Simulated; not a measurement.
A free linear chain of Bi atoms, stretched and compressed along its axis from its relaxed period of 5.757 Å, which holds two equally spaced atoms. Atoms relaxed at each length, within symmetry.

Calculation: PBE (plane waves to 420 eV, PAW). Mesh 1×1×52, whose level spacing at the Fermi level is wide against the smearing, so small differences between stretching and compression aren't resolved. No spin polarisation, so a magnetic state wasn't tested. It repeats along c; a and b span vacuum. A hypothetical model. Only distortions within the start's symmetry and period were free. Pairing along the axis, which can open a gap, is among the distortions not tried. Values not marked SOC lack spin–orbit coupling. Buckling under compression is shut out by symmetry and the short period. Energies are free energies at a Fermi–Dirac width of 0.02 eV, from the unstrained cell.

```tsv
strain (%)	energy (meV a period)	axial force (nN)
-3.0	+50	-1.08
-1.5	+11	-0.41
0.0	0	+0.01
+1.5	___	___
+3.0	___	___
```

Question: Fill in the missing entries.

Answer: 
- +3.0, energy (meV a period): +51
- +3.0, axial force (nN): +0.85
- +1.5, energy (meV a period): +14
- +1.5, axial force (nN): +0.50
